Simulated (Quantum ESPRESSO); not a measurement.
Worked example: zone-centre phonon calculation of WC (P-6m2, 2 atoms in the cell) in Quantum ESPRESSO.

Method: LDA (PZ), GBRV 1.5 ultrasoft (LDA) pseudopotentials (plane waves; Quantum ESPRESSO).

```yaml
crystal:
  lattice:
    - [1.46227, -2.53274, 0.00000]
    - [1.46227, 2.53274, 0.00000]
    - [0.00000, 0.00000, 2.85420]
  atoms:
    - { symbol: W, position: [0.00000, 0.00000, 0.00000] }
    - { symbol: C, position: [0.33333, 0.66667, 0.50000] }
```

Reference input (self-consistent single point, DFT, LDA (PZ), plane waves, GBRV 1.5 ultrasoft (LDA) pseudopotentials): ecutwfc = 40 Ry; ecutrho = 320 Ry; occupations = smearing; smearing = gaussian; degauss = 0.0073499 Ry; potentials = {W: w_lda_v1.2.uspp.F.UPF, C: c_lda_v1.2.uspp.F.UPF}; K_POINTS = automatic 13 13 12 0 0 0; conv_thr = 1e-09 Ry. This run's input differs from it in these lines:

```diff
@@ -12,4 +12,4 @@
  ntyp = 2,
- ecutwfc = 40,
- ecutrho = 320,
+ ecutwfc = 20,
+ ecutrho = 160,
  occupations = 'smearing',
```

Step 2 (ph.x):

```fortran
phonons at the zone centre
&inputph
 prefix = 'scf',
 outdir = './tmp/',
 tr2_ph = 1.0d-14,
 fildyn = 'dyn.G',
/
0.0 0.0 0.0
```

Step 3 (dynmat.x):

```fortran
&input
 fildyn = 'dyn.G',
 asr = 'crystal',
/
```

The program printed (abridged):

Output of step 1:

```
     Self-consistent Calculation

     iteration #  1     ecut=    20.00 Ry     beta= 0.70

     negative rho (up, down):  6.433E-02 0.000E+00

     total energy              =    -170.40667922 Ry
     estimated scf accuracy    <       0.50790832 Ry

     iteration #  2     ecut=    20.00 Ry     beta= 0.70

     negative rho (up, down):  6.593E-02 0.000E+00

     total energy              =    -170.48300938 Ry
     estimated scf accuracy    <       1.03362413 Ry

     iteration #  3     ecut=    20.00 Ry     beta= 0.70

     negative rho (up, down):  6.599E-02 0.000E+00

     total energy              =    -170.67031323 Ry
     estimated scf accuracy    <       0.00211572 Ry

   [... 3 blocks of this kind left out ...]

     iteration #  7     ecut=    20.00 Ry     beta= 0.70

     negative rho (up, down):  6.624E-02 0.000E+00

     total energy              =    -170.67071798 Ry
     estimated scf accuracy    <          7.6E-09 Ry

     iteration #  8     ecut=    20.00 Ry     beta= 0.70

     negative rho (up, down):  6.624E-02 0.000E+00
     End of self-consistent calculation

     Number of k-points >= 100: set verbosity='high' to print the bands.

     the Fermi energy is    19.9339 ev

!    total energy              =    -170.67071798 Ry
     estimated scf accuracy    <          2.4E-11 Ry
     smearing contrib. (-TS)   =      -0.00014879 Ry
     internal energy E=F+TS    =    -170.67056919 Ry

     convergence has been achieved in   8 iterations

     negative rho (up, down):  6.624E-02 0.000E+00

     Forces acting on atoms (cartesian axes, Ry/au):

     atom    1 type  1   force =     0.00000000    0.00000000    0.00000000
     atom    2 type  2   force =    -0.00000000   -0.00000000    0.00000000

     Total force =     0.000000     Total SCF correction =     0.000000

     negative rho (up, down):  6.624E-02 0.000E+00
          total   stress  (Ry/bohr**3)                   (kbar)     P=     -900.65
  -0.00605670  -0.00000000   0.00000000         -890.97       -0.00        0.00
   0.00000000  -0.00605670   0.00000000            0.00     -890.97        0.00
   0.00000000   0.00000000  -0.00625410            0.00        0.00     -920.01

   JOB DONE.
```

Output of step 2:

```
     Reading xml data from directory:

     ./tmp/scf.save/

     G-vector sticks info
     --------------------
     sticks:   dense  smooth     PW     G-vecs:    dense   smooth      PW
     Sum         337     163     61                 4893     1725     405

     negative rho (up, down):  6.624E-02 0.000E+00
     Reading collected, re-writing distributed wavefunctions in ./tmp/

     Number and degeneracy of irreps per q-point
       N         xq(1)         xq(2)         xq(3)   N irreps
       1   0.000000000   0.000000000   0.000000000       4
        2   2   1   1

     Calculation of q =    0.0000000   0.0000000   0.0000000

     phonons at the zone centre

     bravais-lattice index     =            0
     lattice parameter (alat)  =       5.5266  a.u.
   [... lines left out ...]
     Q(r) pseudized with  8 coefficients,  rinner =    1.100   1.100   1.100

     Mode symmetry, D_3h (-62m) point group:

     Atomic displacements:
     There are    4 irreducible representations

     Representation     1      2 modes -  To be done

     Representation     2      2 modes -  To be done

     Representation     3      1 modes -  To be done

     Representation     4      1 modes -  To be done

     Alpha used in Ewald sum =   1.6000

     negative rho (up, down):  6.624E-02 0.000E+00
     Representation #   1 modes #   1   2

     Self-consistent Calculation

      iter #   1   av.it.:   6.1
      thresh= 1.000E-02 alpha_mix =  0.700 |ddv_scf|^2 =  1.734E-06

      iter #   2   av.it.:  12.6
      thresh= 1.317E-04 alpha_mix =  0.700 |ddv_scf|^2 =  6.126E-08

   [... 3 blocks of this kind left out ...]

      iter #   6   av.it.:  12.6
      thresh= 4.102E-08 alpha_mix =  0.700 |ddv_scf|^2 =  2.589E-16
     End of self-consistent calculation

     Convergence has been achieved

     Representation #   2 modes #   3   4

   [... 2 blocks of this kind left out ...]

     Self-consistent Calculation

      iter #   1   av.it.:   6.1
      thresh= 1.000E-02 alpha_mix =  0.700 |ddv_scf|^2 =  1.225E-05

      iter #   2   av.it.:  10.5
      thresh= 3.500E-04 alpha_mix =  0.700 |ddv_scf|^2 =  1.276E-06

   [... 3 blocks of this kind left out ...]

      iter #   6   av.it.:  10.9
      thresh= 1.799E-08 alpha_mix =  0.700 |ddv_scf|^2 =  1.977E-16

     End of self-consistent calculation

     Convergence has been achieved

     Number of q in the star =    1
     List of q in the star:
          1   0.000000000   0.000000000   0.000000000

     Diagonalizing the dynamical matrix

     q = (    0.000000000   0.000000000   0.000000000 )

   [... lines left out ...]
     freq (    5) =      16.708970 [THz] =     557.351230 [cm-1]
     freq (    6) =      16.708970 [THz] =     557.351231 [cm-1]
 **************************************************************************

     Mode symmetry, D_3h (-62m) point group:

     freq (   1-   2) =         -5.2  [cm-1]   --> E'              I+R
     freq (   3-   3) =         -2.9  [cm-1]   --> A''2            I
     freq (   4-   4) =        507.7  [cm-1]   --> A''2            I
     freq (   5-   6) =        557.4  [cm-1]   --> E'              I+R
   JOB DONE.
```

Output of step 3:

```
     diagonalizing the dynamical matrix ...

 q =      0.00000000     0.00000000     0.00000000
 **************************************************************************
     freq (    1) =      -0.000000 [THz] =      -0.000002 [cm-1]
 (  0.706161   0.000000    -0.035577   0.000000     0.008396   0.000000   )
 (  0.706161   0.000000    -0.035577   0.000000     0.008396   0.000000   )
     freq (    2) =       0.000000 [THz] =       0.000003 [cm-1]
 (  0.036039   0.000000     0.650439   0.000000    -0.275010   0.000000   )
 (  0.036039   0.000000     0.650439   0.000000    -0.275010   0.000000   )
     freq (    3) =       0.000000 [THz] =       0.000005 [cm-1]
 ( -0.006114   0.000000    -0.275070   0.000000    -0.651382   0.000000   )
 ( -0.006114   0.000000    -0.275070   0.000000    -0.651382   0.000000   )
     freq (    4) =      15.218888 [THz] =     507.647457 [cm-1]
 (  0.000000   0.000000     0.000000   0.000000    -0.065195   0.000000   )
 (  0.000000   0.000000     0.000000   0.000000     0.997873   0.000000   )
     freq (    5) =      16.706929 [THz] =     557.283171 [cm-1]
 ( -0.000000   0.000000     0.065195   0.000000    -0.000000   0.000000   )
 (  0.000000   0.000000
     Polarizability (A^3 units)
     multiply by 1.000000 for Clausius-Mossotti correction
         0.000000    0.000000    0.000000
         0.000000    0.000000    0.000000
         0.000000    0.000000    0.000000

     IR activities are in (D/A)^2/amu units

# mode   [cm-1]    [THz]      IR
    1     -0.00   -0.0000    0.0000
    2      0.00    0.0000    0.0000
    3      0.00    0.0000    0.0000
    4    507.65   15.2189    0.0000
    5    557.28   16.7069    0.0000
    6    557.28   16.7069    0.0000

   JOB DONE.
```

The run converged in 8 iterations. 

Summary of the result:
- Free energy E − TS = -2322.0934 eV
- Fermi level (on the code's own zero) = 19.93 eV
- Pressure = -90.07 GPa
- Zone-centre frequencies (cm⁻¹; negative means imaginary) = 0, 0, 0, 508, 557, 557

The starting cell has typed, rounded lattice constants, without a prior relaxation at this level. Its lattice was rescaled by up to half a per cent. Spin polarisation is off.

A cutoff of 20 Ry is far too low for these potentials. In the same cell at 40 Ry the pressure is -18.5 GPa, so most of the -90 GPa here comes from the small basis. The frequencies belong to this unconverged basis too and shouldn't be taken as those of WC. The zero IR activities and polarizability only mean that no effective charges or dielectric response were computed.
